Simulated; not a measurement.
**ZnAu, response to strain**

Start from ZnAu in the CsCl type structure (space group Pm-3m, No. 221; a = 3.129 Å; relaxed with 0.1 eV smearing). Axes: x, y, z lie along the cube axes.

Strains are applied to the cell and any free atomic positions relax; under biaxial strain the out-of-plane vector relaxes too.

The values are results of PBEsol, PAW, 420 eV (scalar-relativistic without spin-orbit coupling), not measurements.

Candidates:
(a) biaxial strain −1.67 %, plane normal [111], relaxed out of plane
(b) biaxial strain −0.83 %, plane normal [111], relaxed out of plane
(c) biaxial strain +0.42 %, plane normal [111], relaxed out of plane
(d) biaxial strain +2.50 %, plane normal [111], relaxed out of plane

Question: Order them by out-of-plane strain, lowest first.

Answer: (d) biaxial strain +2.50 %, plane normal [111], relaxed out of plane (-1.99 %), (c) biaxial strain +0.42 %, plane normal [111], relaxed out of plane (-0.38 %), (b) biaxial strain −0.83 %, plane normal [111], relaxed out of plane (+0.85 %), (a) biaxial strain −1.67 %, plane normal [111], relaxed out of plane (+1.83 %)

Stability against distortions was not tested.
